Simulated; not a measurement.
Start of a relaxation of (BaO)11/(ScAs)7 rock salt (001) superlattice on ScAs:

```xyz
36
Lattice="3.8781 0.0000 0.0000 0.0000 3.8781 0.0000 0.0000 0.0000 50.4585" Properties=species:S:1:pos:R:3 pbc="T T T"
Ba     0.0000     0.0000     0.0000
O      1.9391     1.9391     0.0000
Ba     1.9391     1.9391     2.8429
O      0.0000     0.0000     2.8429
Ba     0.0000     0.0000     5.6857
O      1.9391     1.9391     5.6857
Ba     1.9391     1.9391     8.5286
O      0.0000     0.0000     8.5286
Ba     0.0000     0.0000    11.3714
O      1.9391     1.9391    11.3714
Ba     1.9391     1.9391    14.2143
O      0.0000     0.0000    14.2143
Ba     0.0000     0.0000    17.0572
O      1.9391     1.9391    17.0572
Ba     1.9391     1.9391    19.9000
O      0.0000     0.0000    19.9000
Ba     0.0000     0.0000    22.7429
O      1.9391     1.9391    22.7429
Ba     1.9391     1.9391    25.5857
O      0.0000     0.0000    25.5857
Ba     0.0000     0.0000    28.4286
O      1.9391     1.9391    28.4286
Sc     1.9391     1.9391    31.2205
As     0.0000     0.0000    31.2205
Sc     0.0000     0.0000    33.9615
As     1.9391     1.9391    33.9615
Sc     1.9391     1.9391    36.7025
As     0.0000     0.0000    36.7025
Sc     0.0000     0.0000    39.4436
As     1.9391     1.9391    39.4436
Sc     1.9391     1.9391    42.1846
As     0.0000     0.0000    42.1846
Sc     0.0000     0.0000    44.9256
As     1.9391     1.9391    44.9256
Sc     1.9391     1.9391    47.6666
As     0.0000     0.0000    47.6666
```

Level of theory: PBE (plane waves to 420 eV, PAW). Scalar-relativistic, without spin–orbit coupling. Its k-point mesh 10×10×1, Fermi–Dirac width 0.05 eV.

Held fixed: cell quantities a, b, angles; free forces relaxed under 0.02 eV/Å.

Task: What does it relax into, and how much energy is released?

Result: The energy falls by 1.112 eV, and the end has space group P4/mmm, which the start had and the run cannot lower.

```xyz
36
Lattice="3.8781 0.0000 0.0000 0.0000 3.8781 0.0000 0.0000 0.0000 50.7990" Properties=species:S:1:pos:R:3 pbc="T T T"
Ba     0.0000     0.0000     0.0783
O      1.9391     1.9391    -0.4546
Ba     1.9391     1.9391     3.1052
O      0.0000     0.0000     2.9370
Ba     0.0000     0.0000     5.9070
O      1.9391     1.9391     5.7068
Ba     1.9391     1.9391     8.7392
O      0.0000     0.0000     8.6129
Ba     0.0000     0.0000    11.5284
O      1.9391     1.9391    11.4568
Ba     1.9391     1.9391    14.3102
O      0.0000     0.0000    14.3102
Ba     0.0000     0.0000    17.0920
O      1.9391     1.9391    17.1636
Ba     1.9391     1.9391    19.8812
O      0.0000     0.0000    20.0075
Ba     0.0000     0.0000    22.7134
O      1.9391     1.9391    22.9137
Ba     1.9391     1.9391    25.5153
O      0.0000     0.0000    25.6835
Ba     0.0000     0.0000    28.5421
O      1.9391     1.9391    29.0750
Sc     1.9391     1.9391    31.1633
As     0.0000     0.0000    31.5585
Sc     0.0000     0.0000    34.2415
As     1.9391     1.9391    34.1782
Sc     1.9391     1.9391    36.9373
As     0.0000     0.0000    36.9824
Sc     0.0000     0.0000    39.7097
As     1.9391     1.9391    39.7097
Sc     1.9391     1.9391    42.4821
As     0.0000     0.0000    42.4370
Sc     0.0000     0.0000    45.1779
As     1.9391     1.9391    45.2412
Sc     1.9391     1.9391    48.2561
As     0.0000     0.0000    47.8609
```
